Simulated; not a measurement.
Consider CdTe in the zinc blende structure (space group F-43m, No. 216; a = 6.5578 Å). Axes: x, y, z lie along the cube axes.

Structures relaxed with plane-wave PAW DFT at the r2SCAN level (unnamed code 500 eV), no SOC.

Base:

Simulated powder pattern, Cu Kα, λ = 1.54184 Å (kinematic, ideal powder, no thermal factors, no anomalous dispersion; the 10 strongest lines at most, above 2 %, up to 2θ = 90°):

| 2θ (°) | I/Imax (%) | hkl |
|---|---|---|
| 23.50 | 100 | (111) |
| 38.84 | 80 | (220) |
| 45.90 | 49 | (311) |
| 56.10 | 13 | (400) |
| 61.65 | 20 | (331) |
| 70.33 | 26 | (422) |
| 75.30 | 15 | (333) |
| 83.37 | 8.4 | (440) |
| 88.13 | 15 | (531) |

The change: biaxial strain −0.50 %, plane normal [001], relaxed out of plane (Cartesian); in-plane vectors clamped, the third vector and the atoms free.

After the change:

Simulated powder pattern, Cu Kα, λ = 1.54184 Å (kinematic, ideal powder, no thermal factors, no anomalous dispersion; the 10 strongest lines at most, above 2 %, up to 2θ = 90°):

| 2θ (°) | d (Å) | I/Imax (%) | hkl |
|---|---|---|---|
| 23.53 | 3.782 | 100 | (111) |
| 38.81 | 2.320 | 53 | (220) |
| 39.04 | 2.307 | 26 | (202) |
| 45.68 | 1.986 | 17 | (131) |
| 46.09 | 1.969 | 32 | (311) |
| 56.41 | 1.631 | 8.7 | (400) |
| 61.62 | 1.505 | 13 | (331) |
| 70.11 | 1.342 | 8.9 | (242) |
| 70.58 | 1.334 | 18 | (422) |
| 75.71 | 1.256 | 7.2 | (511) |

The indices refer to the base's conventional cell, but after the change its axes are relabelled: the second index belongs to the relaxed axis (z, the plane normal), the first and third to the two clamped in-plane axes. One index is shown for lines that coincide. The space group is now I-4m2 (No. 119).

Stability against distortions was not tested.
